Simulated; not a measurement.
Starting geometry of a relaxation of a model of amorphous titania (Ti$_{16}$O$_{32}$), as a machine-learned potential (CHGNet) left it. It is a model cell: composition and starting density were chosen by hand, and all elements were melted together.

```yaml
crystal:
  lattice:
    - [8.26379, 0.00000, 0.00000]
    - [0.00000, 8.26379, 0.00000]
    - [0.00000, 0.00000, 8.26379]
  atoms:
    - { symbol: Ti, position: [0.32835, 0.29582, 0.64983] }
    - { symbol: Ti, position: [0.78916, 0.12420, 0.21143] }
    - { symbol: Ti, position: [0.93792, 0.47414, 0.63972] }
    - { symbol: Ti, position: [0.82900, 0.81803, 0.72420] }
    - { symbol: Ti, position: [0.32095, 0.63134, 0.48742] }
    - { symbol: Ti, position: [0.13231, 0.99432, 0.49177] }
    - { symbol: Ti, position: [0.44729, 0.79423, 0.83434] }
    - { symbol: Ti, position: [0.42096, 0.21129, 0.25414] }
    - { symbol: Ti, position: [0.70048, 0.13603, 0.80947] }
    - { symbol: Ti, position: [0.06302, 0.33340, 0.25536] }
    - { symbol: Ti, position: [0.25091, 0.89722, 0.14795] }
    - { symbol: Ti, position: [0.31393, 0.48569, 0.01088] }
    - { symbol: Ti, position: [0.91632, 0.66614, 0.05144] }
    - { symbol: Ti, position: [0.11151, 0.11417, 0.90851] }
    - { symbol: Ti, position: [0.66994, 0.49916, 0.40311] }
    - { symbol: Ti, position: [0.60308, 0.79077, 0.17804] }
    - { symbol: O, position: [0.51613, 0.67040, 0.35667] }
    - { symbol: O, position: [0.76684, 0.91388, 0.26516] }
    - { symbol: O, position: [0.50411, 0.22328, 0.75129] }
    - { symbol: O, position: [0.47356, 0.36704, 0.08498] }
    - { symbol: O, position: [0.93566, 0.63418, 0.82433] }
    - { symbol: O, position: [0.46575, 0.98174, 0.21628] }
    - { symbol: O, position: [0.33866, 0.79685, 0.62784] }
    - { symbol: O, position: [0.97025, 0.86112, 0.56622] }
    - { symbol: O, position: [0.46815, 0.44851, 0.52916] }
    - { symbol: O, position: [0.26729, 0.40765, 0.29073] }
    - { symbol: O, position: [0.33492, 0.15112, 0.46101] }
    - { symbol: O, position: [0.62633, 0.92878, 0.71181] }
    - { symbol: O, position: [0.64810, 0.26138, 0.32991] }
    - { symbol: O, position: [0.66720, 0.12191, 0.02117] }
    - { symbol: O, position: [0.22382, 0.13488, 0.13873] }
    - { symbol: O, position: [0.66841, 0.76616, 0.95912] }
    - { symbol: O, position: [0.95080, 0.22451, 0.07749] }
    - { symbol: O, position: [0.00290, 0.12177, 0.36469] }
    - { symbol: O, position: [0.07491, 0.51854, 0.09705] }
    - { symbol: O, position: [0.75678, 0.60994, 0.58212] }
    - { symbol: O, position: [0.28375, 0.94945, 0.90810] }
    - { symbol: O, position: [0.75517, 0.59498, 0.20383] }
    - { symbol: O, position: [0.21194, 0.32253, 0.87536] }
    - { symbol: O, position: [0.16713, 0.48907, 0.59783] }
    - { symbol: O, position: [0.37731, 0.71743, 0.07558] }
    - { symbol: O, position: [0.03260, 0.84528, 0.08733] }
    - { symbol: O, position: [0.90986, 0.00172, 0.83835] }
    - { symbol: O, position: [0.84391, 0.30359, 0.73191] }
    - { symbol: O, position: [0.41108, 0.57399, 0.82486] }
    - { symbol: O, position: [0.14998, 0.12452, 0.67948] }
    - { symbol: O, position: [0.21036, 0.80837, 0.35519] }
    - { symbol: O, position: [0.91825, 0.42489, 0.40805] }
```

Level of theory: PBE, scalar-relativistic without spin-orbit coupling (plane waves to 420 eV, PAW). Sampling: one k-point at (1/4, 1/4, 1/4); Fermi-Dirac width 0.02 eV; no spin polarisation. The cell may change its volume, not its shape.

Neighbours within Ti-Ti 3.12 Å, Ti-O 2.66 Å, O-O 1.58 Å count as bonded. Two cations that share two anions don't count as bonded, nor two that share one unless they lie closer than Ti-Ti 3.04 Å.

What does the relaxation do?

The energy falls by 12 meV/atom in 23 steps, and the largest force component goes from 0.40 to 0.022 eV/Å. The calculation finished and met its thresholds. The volume changes by +8.2 %, to 610.5 Å³ (the energy change holds a step of up to some meV/atom where a fresh plane-wave basis is taken at the new cell). Stress components of up to 2.5 GPa stay. Mean coordination at one set of cut-offs (metal atoms count anions alone where O, N, F or Cl are present): Ti 5.75 to 5.44, O 2.88 to 2.72.

How do the atoms move (Å, apart from the cell's own change and a common shift)?


```tsv
atom	dx	dy	dz
O28	0.72	0.46	-0.47
Ti2	-0.52	0.03	-0.31
O33	-0.34	0.00	0.45
O46	0.53	-0.12	0.15
Ti7	-0.25	-0.40	0.28
O24	0.49	-0.03	0.21
O34	0.26	0.11	0.42
O32	-0.47	0.14	-0.07
Ti4	0.37	0.31	0.00
O23	0.40	-0.12	0.17
O45	-0.30	-0.32	0.09
O30	-0.03	-0.01	-0.41
Ti9	0.16	0.22	-0.31
O42	0.01	-0.33	0.23
Ti6	0.36	0.13	0.11
Ti10	-0.24	-0.18	0.24
O41	-0.23	-0.26	0.13
O26	-0.20	-0.23	-0.19
Ti12	-0.20	-0.23	0.18
O31	-0.20	-0.28	-0.05
O47	0.25	0.18	0.14
O37	-0.12	-0.31	0.08
O43	0.27	0.16	0.13
O20	-0.19	-0.25	-0.06
O35	-0.19	-0.24	-0.08
O19	0.14	0.20	-0.17
Ti14	0.26	-0.13	-0.01
O18	-0.04	0.06	-0.28
O29	-0.23	0.06	-0.14
O44	0.17	0.19	-0.10
Ti11	-0.16	-0.19	0.03
Ti1	0.08	0.17	0.15
Ti3	0.01	0.21	-0.09
Ti13	-0.01	-0.23	0.01
O21	-0.18	0.14	0.02
O40	-0.05	0.17	-0.11
Ti5	0.11	0.14	0.09
O36	0.03	0.10	-0.16
O27	0.09	0.16	0.02
O38	-0.11	0.06	-0.12
O48	-0.17	0.03	0.01
O25	-0.04	0.15	-0.06
O22	0.03	0.06	-0.14
Ti8	-0.15	-0.05	0.01
Ti15	-0.05	0.13	-0.02
O17	0.03	0.12	-0.01
O39	-0.08	-0.09	0.03
Ti16	-0.05	0.07	-0.01
```
